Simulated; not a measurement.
A computed series for Ge2Sb2Te5: response to strain

Take Ge$_{2}$Sb$_{2}$Te$_{5}$ (space group P-3m1, No. 164; a = 4.2342 Å, c = 17.4364 Å) as the base. The layers are ordered in the Petrov stacking, Te-Ge-Te-Sb-Te-Sb-Te-Ge-Te, with Ge next to the van der Waals gap; the Kooi stacking, with Sb there, is usually computed to be lower in energy. Axes: x lies along a and z along c of the hexagonal cell.

Strains are applied to the cell and any free atomic positions relax; under biaxial strain the out-of-plane vector relaxes too.

Levels (PAW, earlier PAW set): PBE-D3(BJ) (420 eV, without spin-orbit coupling); r2SCAN+rVV10 (500 eV, no SOC).

The base cell above is that of PBE-D3(BJ); each level relaxes its own structures.

```json
[
 {"case": "biaxial strain −1.66 %, plane normal [001], relaxed out of plane", "shortest interatomic distance, PBE-D3(BJ)": "2.813 Å", "shortest interatomic distance, r2SCAN+rVV10": "2.787 Å"},
 {"case": "biaxial strain −1.15 %, plane normal [001], relaxed out of plane", "shortest interatomic distance, PBE-D3(BJ)": "2.819 Å", "shortest interatomic distance, r2SCAN+rVV10": "2.793 Å"},
 {"case": "biaxial strain −0.76 %, plane normal [001], relaxed out of plane", "shortest interatomic distance, PBE-D3(BJ)": "2.823 Å", "shortest interatomic distance, r2SCAN+rVV10": "2.798 Å"},
 {"case": "uniaxial strain ε_zz = −2.81 %", "shortest interatomic distance, PBE-D3(BJ)": "2.825 Å", "shortest interatomic distance, r2SCAN+rVV10": "2.803 Å"}
]
```

PBE-D3(BJ) lies above r2SCAN+rVV10 in every row, by 0.022 Å to 0.026 Å. They put the cases in the same order.

Stability against distortions was not tested. The final runs are not spin-polarised. The program warned that a D3 coordination switch lies within reach, so dispersion energies are less smooth here.
